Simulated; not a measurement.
The parent structure is Cr in the bcc (W type) structure (space group Im-3m, No. 229; a = 2.849 Å; not spin-polarised; relaxed with 0.1 eV smearing). Axes: x, y, z lie along the cube axes.

(Cell as relaxed with PBE.)

Levels (PAW): PBE (420 eV, no spin-orbit coupling); r2SCAN (500 eV, no SOC).

Each level relaxes its own structure.

```
base                      PBE    r2SCAN
-------------------  --------  --------
volume per atom      11.56 Å³  11.33 Å³
lattice parameter a   2.849 Å   2.830 Å
band gap                 zero      zero
```

Perturbation: biaxial strain −3.54 %, plane normal [001], relaxed out of plane (Cartesian); in-plane vectors clamped, the third vector and the atoms free.

```csv
quantity,PBE,r2SCAN
shortest interatomic distance,2.429 Å,2.412 Å
out-of-plane strain,+2.39 %,+2.25 %
energy relative to the base (free energy F),+53 meV/atom,+57 meV/atom
```

PBE's shortest interatomic distance lies 0.017 Å above r2SCAN's (0.7 %); PBE's out-of-plane strain lies 0.14 % above r2SCAN's; PBE's energy relative to the base lies 4.3 meV/atom below r2SCAN's. Neither level is exact; r2SCAN is the comparison here, not a measurement.

Stability against distortions was not tested. Seeded moments were not kept for the base. All final runs are without spin polarisation. Real Cr is antiferromagnetic at low temperature and ambient pressure, an order that this cell doesn't hold.
